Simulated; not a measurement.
**A computed series for AgBr: pressure series**

The reference is AgBr in the rock salt structure (space group Fm-3m, No. 225).

```cif
data_AgBr
_chemical_formula_sum 'Ag1 Br1'
_space_group_name_H-M_alt 'P 1'
_space_group_IT_number 1
_cell_length_a 4.09015
_cell_length_b 4.09015
_cell_length_c 4.09015
_cell_angle_alpha 60.000
_cell_angle_beta 60.000
_cell_angle_gamma 60.000
loop_
_space_group_symop_operation_xyz
  'x, y, z'
loop_
_atom_site_label
_atom_site_type_symbol
_atom_site_fract_x
_atom_site_fract_y
_atom_site_fract_z
_atom_site_occupancy
Ag1 Ag 0.00000 0.00000 0.00000 1
Br1 Br 0.50000 0.50000 0.50000 1
```

Cell and atoms are relaxed at each pressure.

All numbers come from r2SCAN, no spin-orbit coupling.

```csv
change,lattice parameter a,band gap
base,5.784 Å,1.29 eV
pressure −2 GPa,5.882 Å,1.30 eV
pressure −1 GPa,5.830 Å,1.29 eV
pressure 0.3 GPa,5.772 Å,1.29 eV
pressure 0.7 GPa,5.756 Å,1.29 eV
pressure 1.5 GPa,___,1.29 eV
pressure 3 GPa,5.676 Å,1.30 eV
pressure 5 GPa,5.619 Å,___
pressure 7.5 GPa,5.557 Å,1.33 eV
pressure 10 GPa,___,___
```

**Question.** What belongs in the blanks?

**Answer.** 
- pressure 1.5 GPa, lattice parameter a: 5.727 Å
- pressure 5 GPa, band gap: 1.31 eV
- pressure 10 GPa, lattice parameter a: 5.504 Å
- pressure 10 GPa, band gap: 1.35 eV

Load acts through the strain it causes; cell and atoms are relaxed under it. Stability against distortions was not tested. Competing high-pressure phases were not computed.
